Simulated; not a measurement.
**By hand: formation energy of Mg3SiO5 (R3m) from the elements**

Subject: the formation energy of Mg3SiO5 (R3m) from the elements. Reaction: Si (diamond) + 3 Mg (hcp) + 5/2 O2 (gas) → Mg3SiO5 (R3m). A negative value means that the right-hand side lies lower. The value is per atom of the solid.

Mg3SiO5 (R3m), 27 atoms in the primitive cell, which is a third of the conventional one; this is a structure built by hand that this text hasn't matched to a measured one. Conventional cell: a = 6.5627 Å, b = 6.5627 Å, c = 24.3870 Å, α = 90.00°, β = 90.00°, γ = 120.00°.

Method: PAW, neutral cells at 0 K with nuclei at rest, on structures from PBE. The program runs with its PAW set soft_1. Other levels take these structures, unless marked own geometry. The lattices are those relaxed with PBE, so at other levels the solids can be strained, which adds to the spread. Larger cells are relaxed from a start prepared with the learned potential CHGNet, on a coarser mesh till forces fall under 0.03 eV/Å, which some starts already meet. A dispersion term (D3(BJ), or D4 for r2SCAN) was computed beside these levels and is taken off wherever the name lacks it. Space groups of crystals are read within 0.01 Å.

Total energies of the cells in eV, at zero smearing width. They compare only within one column; the weights balance every element.

```tsv
cell	atoms	weight	r2SCAN	r2SCAN (own geometry)
Mg3SiO5 (R3m)	27	+1	-27821.64020	-27821.80431
Si (diamond)	2	−3/2	-1278.12992	-1278.13233
Mg (hcp)	2	−9/2	-3852.80982	-3852.81118
O2 (gas)	2	−15/2	-1131.97288	-1131.97928
```

r2SCAN: (-27821.64020) − 3/2 × (-1278.12992) − 9/2 × (-3852.80982) − 15/2 × (-1131.97288) = -77.005 eV; dividing by 27 atoms gives -2.85 eV/atom.

r2SCAN (own geometry): (-27821.80431) − 3/2 × (-1278.13233) − 9/2 × (-3852.81118) − 15/2 × (-1131.97928) = -77.111 eV; dividing by 27 atoms gives -2.86 eV/atom.

What follows from the r2SCAN value: A formula unit of Mg3SiO5 has 9 atoms, so it forms with -2.8520 × 9 = -25.668 eV, or -2476.6 kJ/mol at 96.485 kJ/mol per eV.
